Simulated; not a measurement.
Start from BaTiO3 (space group P4mm, No. 99; a = 3.985 Å, c = 4.204 Å). Axes: x, y, z lie along a, b, c of the conventional cell.

Computed with PBE, no spin-orbit coupling, earlier PAW set.

Base values:

Band gap: 1.85 eV
Smallest direct gap: 2.39 eV

It is then changed as follows: uniaxial strain ε_xx = +0.86 %, all other strain components held at zero; the atoms relax in the strained cell.

Question: Estimate the effect on the energy relative to the base, band gap and smallest direct gap.

Answer: The energy rises by 0.8 meV/atom; the band gap drops by 0.013 eV, from 1.85 eV to 1.83 eV; the smallest direct gap drops by 0.02 eV, from 2.39 eV to 2.37 eV.

Gaps are Kohn–Sham eigenvalue differences; semilocal functionals usually give less than the measured gap. Whether these cells are dynamically stable was not tested. The final runs are not spin-polarised.
